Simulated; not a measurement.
One structure in several materials: (100) film, 7 layers, bare. Model cells with vacuum, each cut from its own PBE crystal and relaxed in the symmetry of the start; in-plane lattice held, smallest surface cell. Spin was allowed only where a name says so.

Candidates: Ca (fcc); Cu (fcc); Pb (fcc); Al (fcc). No spin-orbit coupling.

Q: Put the candidates in order of work function, lowest first, for PBE.

A: Ca (fcc) (2.7 eV), Pb (fcc) (3.8 eV), Al (fcc) (4.2 eV), Cu (fcc) (4.5 eV)
